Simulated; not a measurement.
# How the lattice constant a of TaP (I4₁md, No. 109, 4 atoms in the cell; start mp-1067587) moves with the method

No measured value is used here.

```tsv
level (code)	value (Å)
LDA	3.291
PBE	3.337
PBEsol	?
```

Problem. Some entries are withheld; supply them.

Solution. 
- PBEsol, value (Å): 3.310

Density-functional levels without +SOC have no spin–orbit coupling. LDA, PBE, PBEsol: the relaxation could not lower the start's symmetry, so the cell can be a saddle point above a distorted one. The program's density-functional and Hartree–Fock values are scalar-relativistic unless marked +SOC, with PAW data made under PBE.

A start named mp-… is a Materials Project structure, which need not be a measured phase.
